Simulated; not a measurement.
Start from ZnS in the zinc blende structure (space group F-43m, No. 216).

```yaml
crystal:
  lattice:
    - [0.00000, 2.72172, 2.72172]
    - [2.72172, 0.00000, 2.72172]
    - [2.72172, 2.72172, 0.00000]
  atoms:
    - { symbol: Zn, position: [0.00000, 0.00000, 0.00000] }
    - { symbol: S, position: [0.25000, 0.25000, 0.25000] }
```

Cartesian axes are those of the cell as printed.

Method: PBE (plane waves to 420 eV, PAW, without spin-orbit coupling).

Base values:

- Valley order = Γ 2.02 eV; L along ⟨111⟩ 3.26 eV; X along ⟨100⟩ 3.45 eV
- Valence-band top at Γ = 0.00, 0.00, 0.00 eV

Modification: compressive biaxial strain of 2.00 % in the plane normal to [001], as in epitaxy on a mismatched substrate; the out-of-plane cell vector and the atoms relax.

### Question
What happens to the ratio −ε⊥/ε∥?

### Answer
The ratio −ε⊥/ε∥ is 1.14.

### Question
How does this affect the in-plane stress?

### Answer
The mean in-plane stress (compression positive) is +1.9 GPa.

### Question
Estimate the effect on the valley order.

### Answer
The valley order (the lowest conduction-band minima on the path, energy above the VBM, named in the base's zone) becomes Γ 2.03 eV; L along [111] 3.22 eV; X along [010] 3.29 eV; X along [001] 3.51 eV (base: Γ 2.02 eV; L along ⟨111⟩ 3.26 eV; X along ⟨100⟩ 3.45 eV).

### Question
Predict the new valence-band top at Γ.

### Answer
The valence-band top at Γ (three highest levels, from the VBM) becomes 0.00, 0.00, -0.16 eV (base: 0.00, 0.00, 0.00 eV).

The levels and masses belong to the bands next to the band gap. No phonon test of stability was made.

The program is an electronic-structure code.
